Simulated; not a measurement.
ZnF2: uniaxial strain ε_zz = +1.20 %

Consider ZnF2 in the rutile structure (space group P4_2/mnm, No. 136; a = 4.8011 Å, c = 3.1749 Å). Axes: x, y, z lie along a, b, c of the conventional cell.

Modification: the cell is stretched by 1.20 % along z with no lateral relaxation, atoms relaxed at fixed cell.

Computed with PBE, no SOC. Γ-centred 7×7×10 mesh, Fermi–Dirac width 0.05 eV.

The volume per atom rises by 0.146 Å³ (12.20 Å³ → 12.34 Å³) and the space group is still P4_2/mnm (No. 136). The shortest interatomic distance grows by 0.0026 Å (2.067 Å → 2.069 Å) and the energy rises by 1.0 meV/atom. The pressure (mean of the normal stresses, compression positive) goes from zero to -1.33 GPa and the band gap shrinks by 0.04 eV to 3.48 eV. The gap character is still indirect, R → Γ and the smallest direct gap shrinks by 0.04 eV to 3.49 eV. The width of the top valence band remains 1.09 eV and the electron mass changes from 0.41 mₑ along c, 0.45 mₑ across (at Γ) to 0.40 mₑ along z, 0.45 mₑ across (at Γ). The stress (xx, yy, zz, yz, xz, xy; compression positive) is (-0.95, -0.95, -2.09, 0.00, 0.00, 0.00) GPa.

Masses are band curvatures over ±0.01 Å⁻¹ around the edge. Whether these cells are dynamically stable was not tested.
